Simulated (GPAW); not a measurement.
```xyz
6
Lattice="-2.3599 2.4885 3.5496 2.3599 -2.4885 3.5496 2.3599 2.4885 -3.5496" Properties=species:S:1:pos:R:3 pbc="T T T"
Ta     2.3599     1.2443     2.6941
Ta     0.0000     1.2443     0.8555
V      1.1800     1.2443    -1.7748
V      1.1800    -1.2443     1.7748
Cu     0.0000     0.0000     3.5496
Cu     2.3599     0.0000     0.0000
```

Method: PBEsol, GPAW PAW datasets PBEsol (made by gpaw-setup) (plane waves; GPAW).

The set-up and first iterations of a GPAW log for TaVCu (Imma, 6 atoms in the cell):

```
Input parameters:
  convergence: {density: 1e-05,
                energy: 1e-05}
  kpts: [7 7 7]
  maxiter: 100
  mode: {ecut: 800.0,
         name: pw}
  nbands: -1
  occupations: {name: methfessel-paxton,
                order: 1,
                width: 0.05}
  symmetry: {symmorphic: False,
             tolerance: 0.0005}
  xc: PBEsol

species:
  Ta:
    name: Tantalum
    Z: 73.0
    valence: 13
    core: 60
    charge: 0.0
    file: Ta.PBEsol.gz

    # Using partial waves for Ta as LCAO basis

  V:
    name: Vanadium
    Z: 23.0
    valence: 13
    core: 10
    charge: 0.0
    file: V.PBEsol.gz

    # Using partial waves for V as LCAO basis

  Cu:
    name: Copper
    Z: 29.0
    valence: 11
    core: 18
    charge: 0.0
    file: Cu.PBEsol.gz

    # Using partial waves for Cu as LCAO basis

Reference energy: -989646.718680  # eV

Spin-paired calculation

   [... lines left out ...]
  Linear mixing parameter: 0.05
  old densities: 5
  Damping of long wavelength oscillations: 50

Hamiltonian:
  XC and Coulomb potentials evaluated on a 72*72*72 grid
  External potential:
    NoExternalPotential

XC parameters: PBEsol with 2 nearest neighbor stencil

Number of atoms: 6
Number of atomic orbitals: 70
Number of bands in calculation: 38
Number of valence electrons: 74
Bands to converge: occupied

Density initialized from atomic densities
  38 bands from LCAO basis set

Atomic positions and initial magnetic moments

Positions:
   0 Ta     2.359925    1.244258    2.694084    ( 0.0000,  0.0000,  0.0000)
   1 Ta     0.000000    1.244258    0.855527    ( 0.0000,  0.0000,  0.0000)
   2 V      1.179963    1.244258   -1.774806    ( 0.0000,  0.0000,  0.0000)
   3 V      1.179963   -1.244258    1.774806    ( 0.0000,  0.0000,  0.0000)
   4 Cu     0.000000    0.000000    3.549611    ( 0.0000,  0.0000,  0.0000)
   5 Cu     2.359925    0.000000    0.000000    ( 0.0000,  0.0000,  0.0000)

Unit cell:
           periodic     x           y           z      points  spacing
  1. axis:    yes   -2.359925    2.488515    3.549611    36     0.1132
  2. axis:    yes    2.359925   -2.488515    3.549611    36     0.1092
  3. axis:    yes    2.359925    2.488515   -3.549611    36     0.0951

  Lengths:   4.935756   4.935756   4.935756
  Angles:  122.873536 119.445988  88.029241

Effective grid spacing dv^(1/3) = 0.1214
     iter     time        total  log10-change:
                         energy   eigst   dens
iter:   1 --:--:--   -63.097723
iter:   2 --:--:--   -45.419699   +0.60  -1.08
iter:   3 --:--:--   -46.207469   +0.90  -1.22
iter:   4 --:--:--   -50.465551   +0.57  -1.45
iter:   5 --:--:--   -47.908437   -0.22  -1.60
```

Problem. Will this run converge, and how will it end?

Solution. The run ended unconverged after 100 iterations. It gives no final result for the task that was set. Warnings to mind: site-packages/gpaw/utilities/gpts.py:44: UserWarning: Initial realspace grid (36,35,36) inconsistent with symmetries.; site-packages/gpaw/utilities/gpts.py:71: UserWarning: Using symmetrized grid: (36,36,36). The log goes on:

```
   [... 63 lines left out ...]
iter:  69 --:--:--   -47.540876   -2.78  -3.56
iter:  70 --:--:--   -47.541955   -3.01  -3.51
iter:  71 --:--:--   -47.542492   -3.26  -3.61
   [... lines left out ...]
iter:  99 --:--:--   -47.552894c  -4.19  -4.32
iter: 100 --:--:--   -47.552945c  -4.24  -4.35

Did not converge!

Here are some tips:

1) Make sure the geometry and spin-state is physically sound.
2) Use less aggressive density mixing.
3) Solve the eigenvalue problem more accurately at each scf-step.
4) Use a smoother distribution function for the occupation numbers.
5) Try adding more empty states.
6) Use enough k-points.
7) Don't let your structure optimization algorithm take too large steps.
8) Solve the Poisson equation more accurately.
9) Better initial guess for the wave functions.

See details here:

    https://gpaw.readthedocs.io/documentation/convergence.html
Traceback (most recent call last):
   [... frames left out ...]
gpaw.KohnShamConvergenceError: Did not converge!  See text output for help.
```

The starting cell comes from a database of computed structures (which also holds hypothetical and non-ambient phases and stackings), without a prior relaxation at this level. Its lattice was rescaled by a random factor within 2.5 % of one. Spin-orbit coupling is off.

The run was DFT PBEsol, plane waves, GPAW PAW datasets PBEsol (made by gpaw-setup). Main settings of its input:

* **mode**: pw
* **ecut**: 800 eV
* **xc**: PBEsol
* **kpts**: 7 7 7
* **mesh shift (steps)**: 0 0 0
* **occupations.name**: methfessel-paxton
* **occupations.width**: 0.05 eV
* **occupations.order**: 1
* **nbands**: -1
* **convergence.density**: 1e-05 e/electron
* **convergence.energy**: 1e-05 eV/electron
* **symmetry.symmorphic**: false
